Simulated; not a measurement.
Structure of amorphous Si25O58 on polar orthorhombic HfO2 (001) (periodic cell): Atoms 1 to 88 are the crystal's; the lateral cell is the crystal's, and c was relaxed. No test for moments was run.

```xyz
171
Lattice="10.5877 0.0000 0.0000 0.0000 10.1382 0.0000 0.0000 0.0000 22.5805" Properties=species:S:1:pos:R:3 pbc="T T T"
Hf     2.8864     4.0424     1.1922
Hf     0.2325     1.6635     0.9872
Hf     2.8396     9.0063     1.1017
Hf     0.2040     6.5231     1.2001
Hf     8.3429     3.6234     1.0665
Hf     5.6117     1.2861     0.8864
Hf     8.1257     8.7264     1.0804
Hf     5.6146     6.3238     1.0474
Hf     5.1870     3.6876     3.5421
Hf     2.4723     1.5089     3.5189
Hf     5.1497     8.8604     3.5243
Hf     2.3968     6.5077     3.5205
Hf    10.3457     3.8488     3.5719
Hf     7.7759     1.3840     3.5817
Hf    10.4376     8.9371     3.6075
Hf     7.7948     6.4768     3.6888
Hf     2.9056     3.8165     6.0157
Hf     0.2115     1.5171     6.0162
Hf     2.8167     8.9231     6.0462
Hf     0.1069     6.4720     6.1317
Hf     8.1128     3.8065     6.1715
Hf     5.4963     1.3910     6.1670
Hf     8.0796     8.8768     6.1545
Hf     5.4342     6.5461     6.1378
Hf     5.1431     3.8062     8.6709
Hf     2.4225     1.7243     8.5936
Hf     4.9265     9.1133     8.7618
Hf     2.4016     6.4148     8.2935
Hf    10.3561     3.6157     8.7392
Hf     7.9255     1.4472     8.7665
Hf    10.4664     9.0623     8.3749
Hf     7.6669     6.4416     8.5939
O      4.5265     4.8516     0.3985
O      1.5601     0.2520    22.5713
O      4.3177    10.0337     0.3307
O      2.0925     5.8323     1.3070
O     10.0849     4.6742     1.1501
O      7.1852     0.1714     0.6051
O      9.9246     9.7032     0.6808
O      7.3982     5.1882     0.0976
O      1.3756     2.8971     2.2625
O      4.0663     2.4536     2.0811
O      1.3614     8.0190     2.3757
O      4.1409     7.5595     1.8773
O      6.7376     2.7577     2.1693
O      9.3646     2.2829     2.4089
O      6.7236     7.8080     2.3169
O      9.3518     7.4160     2.4097
O      3.3502     4.6834     3.2213
O      0.7525     0.5026     2.8365
O      3.3327     9.8633     2.8946
O      0.5664     5.6946     3.4218
O      8.4877     4.6754     3.1398
O      5.9475     0.4689     2.9772
O      8.5916     9.7588     3.0155
O      6.0124     5.4571     2.8379
O      1.2976     2.9022     4.7624
O      3.9622     2.3730     4.7615
O      1.2486     7.9054     4.8850
O      3.8755     7.5076     4.6777
O      6.5508     2.8080     4.8883
O      9.1883     2.4154     4.8632
O      6.5089     7.8993     4.8649
O      9.1706     7.4888     4.9522
O      4.6805     4.7914     5.4591
O      1.9716     0.4989     5.3188
O      4.6180     9.8399     5.4210
O      2.0255     5.6457     5.7983
O      9.8921     4.7246     5.5436
O      7.2526     0.4484     5.4570
O      9.9409     9.8650     5.4527
O      7.2489     5.5662     5.5153
O      1.4283     2.9346     7.2473
O      4.0448     2.4421     7.3274
O      1.3378     7.9587     7.3720
O      3.9840     7.5407     7.3304
O      6.6922     2.8609     7.5773
O      9.3891     2.3828     7.3586
O      6.6780     7.9734     7.5098
O      9.2936     7.4676     7.5397
O      3.4142     4.7195     8.0543
O      0.8136     0.5654     7.8207
O      3.2898     9.9613     7.9136
O      0.6012     5.5277     8.1796
O      8.6109     4.8434     7.9365
O      6.0557     0.4839     8.0224
O      8.7619     9.9676     7.8120
O      5.9538     5.5318     7.9205
Si     9.0448     9.7392    14.9465
Si     3.7620     7.8704    13.8247
Si     9.2482     9.8643    11.2345
Si     1.7742     2.7018    20.7278
Si     2.8734     2.4650    16.9434
Si     2.6304     2.3202    13.7410
Si    10.4172     9.6220    17.4128
Si     0.7985     4.2148    18.4323
Si     8.2720     7.0633    12.0681
Si     0.4134     9.2691    22.0816
Si     6.1788     3.6039    11.8948
Si     4.4320     1.4279    11.2380
Si     3.6980     5.0069    12.9571
Si     7.9276     6.4195    21.6933
Si     1.2063     8.7802    15.1757
Si     8.7715     4.4809    13.4564
Si     3.8494     7.1802    10.9385
Si     8.2450     4.7001    19.0382
Si    10.1914     1.8118    13.4304
Si     9.8312     0.8293    19.9920
Si     8.0950     5.7437    16.1947
Si     4.1345     1.9762    18.9067
Si     0.3692     6.8654    17.1317
Si     6.8944     2.1065    20.3104
Si     6.6817     7.8710    14.4258
O      3.5141     1.4998    12.6151
O      5.1264     8.3086    14.5910
O      8.9041     8.5530    12.1413
O      2.5651     8.8654    14.3168
O      1.2561     7.9043    22.3520
O      7.3412     3.5562    19.7215
O      6.8877     7.1117    12.9756
O      9.2400     1.1876    14.6137
O      3.5951     5.6296    11.4424
O      0.4101     1.8365    20.5217
O      3.2602     1.0620    17.8044
O      1.1810     1.5987    13.7634
O      7.5550     5.1467    17.6251
O     10.3771     8.9319    14.3537
O      3.2149     2.0637    20.2816
O      1.0838     9.9099    16.3790
O      6.3098     2.2909    21.8247
O      7.9721     0.1910    10.3453
O      3.5492     6.2460    14.0251
O      1.1531     5.7136    17.9380
O      9.7595     4.1374    18.7123
O      8.0720     6.6734    10.4991
O      7.5981     9.2164    14.4432
O      1.2973     7.3068    15.8767
O     10.1985     0.7028    18.4253
O      7.0731     6.8965    15.6764
O      0.1044     8.1604    18.1112
O      1.8036     2.9810    22.3410
O      1.1464     2.6404     9.7845
O      7.6307     3.8216    12.5283
O      9.5592     6.3513    16.5135
O     10.2313     9.5200    20.6810
O      5.9000     1.9921    11.7097
O      3.1281     2.3249    15.3358
O      8.2169     5.9490    20.1569
O      8.8720     2.8357     9.7988
O      1.5552     4.0710    19.8748
O     10.0051     3.4278    13.3839
O      4.4963     0.0040    10.4649
O      2.5393     7.4229     9.9684
O      9.2160     5.9303    12.8146
O      2.5528     3.8941    13.2794
O      9.0290     9.5154    16.5609
O      6.0447     4.2330    10.3921
O      3.9322     2.4360     9.9836
O      8.2387     1.1424    20.1738
O      3.8648     8.1478    12.2340
O      1.3833     3.1150    17.3354
O      9.8147     0.9803    12.0946
O      5.1439     7.4555     9.9896
O      9.2294     7.1719    22.3653
O      6.7405     7.4937    22.1724
O      4.0015     3.3084    17.8852
O      5.1385     4.2437    12.9978
O      8.2637     4.6319    15.0105
O      9.3219     2.3881    22.4918
O     10.4747     9.3189    10.2733
O      5.6516     1.5636    19.3439
```

Computed with PBE, scalar-relativistic without spin-orbit coupling (plane waves to 420 eV, PAW).

The film was packed at random, melted and quenched on the CHGNet potential while the crystal's atoms were held, annealed with the faces free, and all was then relaxed with DFT. O atoms were pushed apart under 1.9 Å during the dynamics, to hinder bonds among them. The hot cell started wider than the set density and was brought back towards it in steps. It is the lowest in DFT energy of 8 quenches. It is a model cell: composition and starting density were chosen by hand. No dispersion term was used.

Neighbours within Hf-Hf 3.34 Å, Hf-O 2.70 Å, Hf-Si 2.89 Å, O-O 1.58 Å, O-Si 1.90 Å, Si-Si 2.60 Å count as bonded. Two cations that share two anions don't count as bonded, nor two that share one unless they lie closer than Hf-Hf 3.25 Å, Hf-Si 2.81 Å, Si-Si 2.38 Å.

### Question
Which bonds join crystal and film, and how many per nm² of interface (two interfaces a cell)?

### Answer
Hf-O: 24 (11.2 per nm²), O-Si: 3 (1.4 per nm²).

### Question
Give the coordination and bond lengths of the film's atoms.

### Answer

```json
{
 "Mean coordination of O": "2.09 (53 with 2, 5 with 3)",
 "Mean coordination of Si by anions": "4.00 (25 with 4)",
 "Mean O-Si bond": "1.638 Å (spread 0.020 Å)",
 "Bond angle at O": "mean 129.2°, spread 19.6°",
 "Bond angle at Si": "mean 109.4°, spread 5.6°"
}
```

### Question
How many Si atoms have 0, 1, 2, 3 and 4 or more oxygen neighbours?

### Answer
4: 25.
